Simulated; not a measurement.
**zinc-blende InP: the defect S_P**

Method: PBE, PAW (plane waves to 420 eV). Cell: 64 sites, 2×2×2 repeats of a cell of 8 atoms; final energies on a 2×2×2 shifted mesh. Site at the start: the P site. Charged cells carry a point-charge image correction with potential alignment at far atoms. Dielectric constants: PBE linear response of the host. Host gap at this level: 0.44 eV. A cell of this size leaves errors of a few tenths of an eV. PBE underestimates the host's gap, which shifts levels and can delocalise carriers. Spin–orbit coupling is left out. Each state is the lowest found from its start.

Formation energies E_f are given with the Fermi level at the valence-band maximum. Chemical conditions: In-rich (Δμ(P) = -0.49 eV, Δμ(S) = -1.04 eV, bounded by InS (Pnnm); only phases computed here count, gases as isolated molecules at 0 K); P-rich (Δμ(P) = 0.00 eV, Δμ(S) = -0.55 eV, bounded by InS (Pnnm); only phases computed here count, gases as isolated molecules at 0 K). Reference phases: P: black phosphorus, S: S8 molecule in a box.

Charges with a result: +1, 0, −1. Others weren't obtained, and one of them could lie lower, also by skipping a charge.

```json
[
 {"charge": "+1", "moment (μB)": "not spin-polarised", "largest move off a lattice site (Å)": "0.10", "image correction with alignment (eV)": "0.10", "E_f, In-rich (eV)": "-0.53", "E_f, P-rich (eV)": "-0.53"},
 {"charge": "0*", "moment (μB)": "quenched", "largest move off a lattice site (Å)": "0.08", "image correction with alignment (eV)": "–", "E_f, In-rich (eV)": "–", "E_f, P-rich (eV)": "–"},
 {"charge": "−1*", "moment (μB)": "not spin-polarised", "largest move off a lattice site (Å)": "0.07", "image correction with alignment (eV)": "–", "E_f, In-rich (eV)": "–", "E_f, P-rich (eV)": "–"}
]
```

* At this level the carrier isn't localised at the defect: at charge 0 electrons occupy the conduction band; at charge −1 electrons occupy the conduction band. Such a state is shallow or no state of the defect, and this cell gives it no level.

Starting moments that weren't kept: charge 0 began with 1 μB and ended with 0.0.

Only one start was run for each charge, so other sites or distortions weren't compared.
